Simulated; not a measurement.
Short convergence ladders for a (111) slab of K2Se (cut from a parent of space group no. 225; 6 atoms in the cell)

```xyz
6
Lattice="5.4520 0.0000 0.0000 2.7260 4.7216 0.0000 0.0000 0.0000 20.6773" Properties=species:S:1:pos:R:3 pbc="T T T"
K      0.0000     0.0000     7.0000
K      5.4520     3.1477     9.2258
K      2.7260     1.5739    11.4516
K      0.0000     0.0000    13.6773
Se     2.7260     1.5739     8.1129
Se     5.4520     3.1477    12.5644
```

Base method: PBEsol, default PAW files made with PBE (plane waves).

Base settings: basis.ecutwfc = 30.9 Ry; kpoints.mp_grid.grid = 5 5 1; hamiltonian.xc = pbesol; hamiltonian.pseudopotentials = {kind: paw} (the program's default PAW files); scf.occupations.method = fermi_dirac; scf.occupations.width = 0.0007 Ry.

The count of work is k-points × plane waves × bands × iterations; it is no time. Core times come from one kind of shared machine, to one figure; runs under 30 s give none.

**The vacuum**

The mesh stays at the base's, so the ladder's end is converged at best in this setting alone.

Only quantities that move along the ladder and can be compared are tabulated.

| vacuum between outermost atoms (Å) | free energy less the last step's (meV/atom) | largest difference of a force vector from the last step's (eV/Å) | gap on the mesh (eV) | count of work / last |
|---|---|---|---|---|
| 3.0 | 50.81 | 0.520 | 1.725 | 0.27 |
| 4.0 | 11.08 | 0.082 | 1.633 | 0.29 |
| 5.0 | 2.90 | 0.018 | 1.664 | 0.32 |
| 6.0 | 0.82 | 0.004 | 1.732 | 0.34 |
| 7.0 | 0.25 | 0.001 | 1.791 | 0.37 |
| 8.0 | 0.08 | 0.000 | 1.839 | 0.34 |
| 10.0 | 0.01 | 0.000 | 1.907 | 0.46 |
| 12.0 | 0.00 | 0.000 | 1.938 | 0.51 |
| 14.0 | 0.00 | 0.000 | 1.949 | 0.57 |
| 17.0 | 0.00 | 0.000 | 1.954 | 0.65 |
| 20.0 | 0.00 | 0.000 | 1.954 | 0.73 |
| 25.0 | 0.00 | 0.000 | 1.955 | 0.86 |
| 30.0 | 0.00 | 0.000 | 1.955 | 1.0 |

Smallest vacuum between outermost atoms (Å) that holds the free energy within 2 meV/atom of the last step, with all finer ones: 6.0, at 0.34 of the last step's count of work; the step before is off by 2.9 meV/atom.

Smallest vacuum between outermost atoms (Å) that holds the gap on the mesh within 0.01 eV of the last step, with all finer ones: 14.0; the step before is off by 0.017 eV.

Smallest vacuum between outermost atoms (Å) that holds the forces within 0.02 eV/Å of the last step, with all finer ones: 5.0, at 0.32 of the last step's count of work; the step before is off by 0.082 eV/Å.

**The plane-wave cutoff**

The mesh stays at the base's, so the ladder's end is converged at best in this setting alone.

Only quantities that move along the ladder and can be compared are tabulated.

```tsv
basis.ecutwfc	free energy less the last step's (meV/atom)	gap on the mesh (eV)	count of work / last
15.4 Ry	1122.77	1.932	0.14
18.4 Ry	216.36	1.946	0.16
21.7 Ry	23.82	1.948	0.21
26.1 Ry	0.77	1.949	0.28
30.9 Ry	0.19	1.949	0.35
37.1 Ry	0.05	1.949	0.46
46.3 Ry	0.03	1.949	0.65
61.7 Ry	0.00	1.949	1.0
```

Coarsest basis.ecutwfc that holds the free energy within 5 meV/atom of the last step, with all finer ones: 26.1 Ry, at 0.28 of the last step's count of work; the step before is off by 24 meV/atom.

Coarsest basis.ecutwfc that holds the gap on the mesh within 0.01 eV of the last step, with all finer ones: 18.4 Ry, at 0.16 of the last step's count of work; the step before is off by 0.017 eV.

**The depth of the relaxed slab**

On a (111) slab of K2Se (cut from a parent of space group no. 225; 3 atoms in the cell), and deeper slabs.

In this ladder: relax = atoms; relax.f_tol = 0.02 eV/Å.

The mesh stays at the base's, so the ladder's end is converged at best in this setting alone.

Only quantities that move along the ladder and can be compared are tabulated.

```csv
atoms,gap on the mesh (eV),relaxation steps,core time / last (rough)
3,1.938,3,–
9,2.022,3,0.3
12,2.025,4,0.6
15,2.020,4,1
```

Smallest size that holds the gap on the mesh within 0.02 eV of the last step, with all finer ones: 9, at about 0.3 of the last step's time; the step before is off by 0.082 eV.

On the base run: the starting cell comes from a database of computed structures (which also holds hypothetical and non-ambient phases and stackings), without a prior relaxation at this level. The slab is cut from that crystal, and its faces are unrelaxed. Its lattice was rescaled by up to half a per cent. Spin polarisation is off, though cut faces can carry moments; a gap of a slab can lie between surface states.

Left out of this page: 1 run of the series outside the window shown, repeating another row's setting, or not comparable.

Keys are those of the program.
